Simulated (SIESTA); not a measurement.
**A self-consistent single point of a (110) slab of Fe (cut from a parent of space group no. 229; 3 atoms in the cell) with SIESTA**

Level of theory: SIESTA with GGA PBE, numerical atomic orbitals DZP, PseudoDojo PBE standard norm-conserving potentials (rewritten from UPF to PSML).

This input was run:

```
# files in the folder: Fe.psml (PseudoDojo PBE standard)
SystemName  Fe
SystemLabel siesta

NumberOfAtoms                3
NumberOfSpecies              1
%block ChemicalSpeciesLabel
  1 26 Fe
%endblock ChemicalSpeciesLabel
LatticeConstant              2.478036 Ang
%block LatticeVectors
     1.000000000    0.000000000    0.000000000
    -1.333333737    0.942809144    0.000000000
     0.000000000    0.000000000    7.282617767
%endblock LatticeVectors
AtomicCoordinatesFormat      Ang
%block AtomicCoordinatesAndAtomicSpecies
    -0.000000750    1.752236250    7.000001174  1
     1.652023750    0.584078750    9.023294500  1
    -0.000000750    1.752236250   11.046587826  1
%endblock AtomicCoordinatesAndAtomicSpecies

XC.functional                GGA
XC.authors                   PBE
PAO.BasisSize                DZP
PAO.EnergyShift              0.01 Ry
MeshCutoff                   300 Ry
%block kgrid.MonkhorstPack
   10   0   0  0.0
    0  10   0  0.0
    0   0   1  0.0
%endblock kgrid.MonkhorstPack
OccupationFunction           MP
OccupationMPOrder            0
ElectronicTemperature        0.1 eV
Spin                         polarized
%block DM.InitSpin
  1 +4.00
  2 +4.00
  3 +4.00
%endblock DM.InitSpin

MaxSCFIterations             150
SCF.Mixer.Method             Broyden
SCF.Mixer.Weight             0.1
SCF.Mixer.History            8
SCF.DM.Tolerance             1.0E-04
Diag.ParallelOverK           true
WriteForces                  true
Charge.Mulliken              end
```

The program printed (abridged):

```
reinit: Reading from file input.fdf

reinit: System Name: Fe
reinit: System Label: siesta

NOTE on units for spin output:
{S} is the spin magnetic moment, in units of the Bohr magneton,
assuming a g-factor for the electron spin of exactly 2.
The spin magnetic moment is then numerically equal to the charge inbalance,
in units of electrons, between the spin-up and -down channels.

coor:   Atomic-coordinates input format  =     Cartesian coordinates
coor:                                          (in Angstroms)

siesta: Atomic coordinates (Bohr) and species
siesta:     -0.00000   3.31125  13.22809  1        1
siesta:      3.12187   1.10375  17.05156  1        2
siesta:     -0.00000   3.31125  20.87503  1        3

siesta: System type = slab

initatomlists: Number of atoms, orbitals, and projectors:      3    57    54

siesta: ******************** Simulation parameters ****************************
redata: Spin configuration                          = collinear
redata: Time-Reversal Symmetry                      = T
redata: Number of Atomic Species                    =        1
redata: Mesh Cutoff                                 =   300.0000 Ry
redata: Net charge of the system                    =     0.0000 |e|
redata: Min. number of SCF Iter                     =        0
redata: Max. number of SCF Iter                     =      150
redata: SCF convergence failure will abort job
redata: SCF mix quantity                            = Hamiltonian
redata: Mix DM or H after convergence               =   F
redata: Recompute H after scf cycle                 =   F
redata: Mix DM in first SCF step                    =   T
redata: No kicks to SCF
redata: DM Mixing Weight for Kicks                  =     0.5000
redata: Require Harris convergence for SCF          =   F
redata: Harris energy tolerance for SCF             =     0.000100 eV
redata: Require DM convergence for SCF              =   T
   [... lines left out ...]
diag: Used triangular part                          = Lower
diag: Absolute tolerance                            =  0.100E-15
diag: Orthogonalization factor                      =  0.100E-05
diag: Memory factor                                 =  1.0000

superc: Internal auxiliary supercell:     9 x     7 x     1  =      63
superc: Number of atoms, orbitals, and projectors:    189   3591   3402

                        Single-point calculation

superc: Internal auxiliary supercell:     9 x     7 x     1  =      63
superc: Number of atoms, orbitals, and projectors:    189   3591   3402

outcell: Unit cell vectors (Ang):
        2.478036    0.000000    0.000000
       -3.304049    2.336315    0.000000
        0.000000    0.000000   18.046589

outcell: Cell vector modules (Ang)   :    2.478036    4.046617   18.046589
outcell: Cell angles (23,13,12) (deg):     90.0000     90.0000    144.7356
outcell: Cell volume (Ang**3)        :    104.4802
new_DM -- step:     1
Initializing Density Matrix...

Attempting to read DM from file... Failed...
DM filled with atomic data (user-defined):

InitMesh: MESH = 30 x 48 x 250 = 360000
InitMesh: Mesh cutoff (required, used) =   300.000   437.475 Ry

stepf: Methfessel-Paxton step function
       Using Hermite-Gauss polynomials of order  0
        iscf     Eharris(eV)        E_KS(eV)     FreeEng(eV)     dDmax    Ef(eV) dHmax(eV)
   scf:    1   -10187.158310   -10216.983821   -10217.001769  0.792242 -2.130741 16.254665
     spin moment: {S} , |S| = {        0.0        0.0    8.93877 }     8.93877
   scf:    2   -10226.810181   -10222.461396   -10222.480004  0.226824 -3.073186  9.447458
     spin moment: {S} , |S| = {        0.0        0.0    8.89897 }     8.89897
   scf:    3   -10227.107802   -10225.592951   -10225.610857  0.144068 -3.882362  6.768699
     spin moment: {S} , |S| = {        0.0        0.0    8.77657 }     8.77657
   scf:    4   -10226.381555   -10226.242972   -10226.261501  0.058529 -4.118265  3.035108
     spin moment: {S} , |S| = {        0.0        0.0    8.68931 }     8.68931
   scf:    5   -10226.617421   -10226.584899   -10226.601346  0.060093 -3.973983  1.900538
     spin moment: {S} , |S| = {        0.0        0.0    8.58031 }     8.58031
   scf:    6   -10226.363070   -10226.566305   -10226.580813  0.038112 -4.215070  2.820783
   [... lines left out ...]
   scf:   24   -10226.672381   -10226.672381   -10226.688659  0.000016 -4.113822  0.001804
     spin moment: {S} , |S| = {        0.0        0.0    8.03111 }     8.03111
   scf:   25   -10226.672385   -10226.672383   -10226.688659  0.000040 -4.113872  0.001479
     spin moment: {S} , |S| = {        0.0        0.0    8.03095 }     8.03095
   scf:   26   -10226.672384   -10226.672384   -10226.688659  0.000022 -4.113917  0.002348
     spin moment: {S} , |S| = {        0.0        0.0    8.03089 }     8.03089
   scf:   27   -10226.672383   -10226.672383   -10226.688660  0.000018 -4.113952  0.002302
     spin moment: {S} , |S| = {        0.0        0.0    8.03092 }     8.03092
   scf:   28   -10226.672383   -10226.672383   -10226.688660  0.000020 -4.114009  0.001240
     spin moment: {S} , |S| = {        0.0        0.0    8.03092 }     8.03092
   scf:   29   -10226.672383   -10226.672383   -10226.688660  0.000009 -4.114031  0.000798
     spin moment: {S} , |S| = {        0.0        0.0    8.03094 }     8.03094
SCF Convergence by DM+H criterion
max |DM_out - DM_in|         :     0.0000093410
max |H_out - H_in|      (eV) :     0.0007977331
SCF cycle converged after 29 iterations

Using DM_out to compute the final energy and forces

siesta: E_KS(eV) =           -10226.6724

siesta: E_KS - E_eggbox =    -10226.6724

siesta: Atomic forces (eV/Ang):
     1   -0.000000   -0.000000    0.310722
     2   -0.000000    0.000000    0.000006
     3   -0.000000   -0.000000   -0.310727
   Tot   -0.000000   -0.000000    0.000000
   Max    0.310727
   Res    0.146477    sqrt( Sum f_i^2 / 3N )
   Max    0.310727    constrained

Stress tensor Voigt[x,y,z,yz,xz,xy] (kbar):       46.95       48.01       19.19        0.00       -0.00        1.65
(Free)E + p*V (eV/cell)   -10229.1700
Target enthalpy (eV/cell)   -10226.6887

siesta: Program's energy decomposition (eV):
siesta: Ebs     =     -1718.964501
siesta: Eions   =     14767.882142
siesta: Ena     =      1759.551002
siesta: Ekin    =      4715.721588
siesta: Enl     =      -577.544119
siesta: Eso     =         0.000000
siesta: Edftu   =         0.000000
siesta: DEna    =        93.524220
siesta: DUscf   =         1.700048
siesta: DUext   =         0.000000
siesta: Ex      =     -1374.208198
siesta: Ec      =       -77.534783
siesta: Exc     =     -1451.742980
siesta: Eharris =    -10226.672383
siesta: Etot    =    -10226.672383
siesta: FreeEng =    -10226.688660

siesta: Atomic forces (eV/Ang):
siesta:      1   -0.000000   -0.000000    0.310722
siesta:      2   -0.000000    0.000000    0.000006
siesta:      3   -0.000000   -0.000000   -0.310727
siesta: ----------------------------------------
siesta:    Tot   -0.000000   -0.000000    0.000000

siesta: Stress tensor (static) (eV/Ang**3):
siesta:     0.029306    0.001030   -0.000000
siesta:     0.001030    0.029968   -0.000000
siesta:    -0.000000    0.000000    0.011975

siesta: Cell volume =        104.480234 Ang**3

siesta: Pressure (static):
siesta:                Solid            Molecule  Units
siesta:          -0.00025866         -0.00021497  Ry/Bohr**3
siesta:          -0.02374952         -0.01973800  eV/Ang**3
   [... lines left out ...]
siesta:         -38.05092901        -31.62376026  kBar
   [... lines left out ...]
              0.153   0.932   0.944   0.952   0.947   0.932  -0.017  -0.010

             -0.006  -0.009  -0.030

mulliken: Qtot =       28.015

mulliken: Spin DOWN

Species: Fe
Atom  Qatom  Qorb
               3s      4s      4s      3py     3pz     3px     4py     4pz
               4px     3dxy    3dyz    3dz2    3dxz    3dx2-y2 3dxy    3dyz
               3dz2    3dxz    3dx2-y2
   1  6.552   0.987   0.422  -0.119   1.005   1.006   1.005   0.165   0.128
              0.158   0.429   0.418   0.373   0.369   0.582  -0.081  -0.070

             -0.061  -0.065  -0.099
   2  6.880   0.981   0.647  -0.252   1.006   1.005   1.007   0.176   0.215
              0.174   0.405   0.488   0.515   0.405   0.549  -0.079  -0.095

             -0.092  -0.082  -0.092
   3  6.552   0.987   0.422  -0.119   1.005   1.006   1.005   0.165   0.128
              0.158   0.429   0.418   0.373   0.369   0.582  -0.081  -0.070

             -0.061  -0.065  -0.099

mulliken: Qtot =       19.985

Mulliken Atomic Populations:
Atom #   charge [q] valence [e]      Sz [e]  Species
     1     0.112368   15.887632    2.783124  Fe
     2    -0.224741   16.224741    2.464692  Fe
     3     0.112373   15.887627    2.783127  Fe
 Total     0.000000                8.030942

siesta: Electric dipole (a.u.)  =    0.000000    0.000000    0.000021
siesta: Electric dipole (Debye) =    0.000000    0.000000    0.000054
```

The run converged in 29 iterations.

The starting cell has typed, rounded lattice constants, without a prior relaxation at this level. The slab is cut from that crystal, and its faces are unrelaxed. Its lattice was rescaled by up to half a per cent. The magnetic order is the one reached from the typed start; others were not searched systematically. Values carry the incompleteness of an atom-centred basis.

Cost on one core of a shared machine: roughly 80 s.
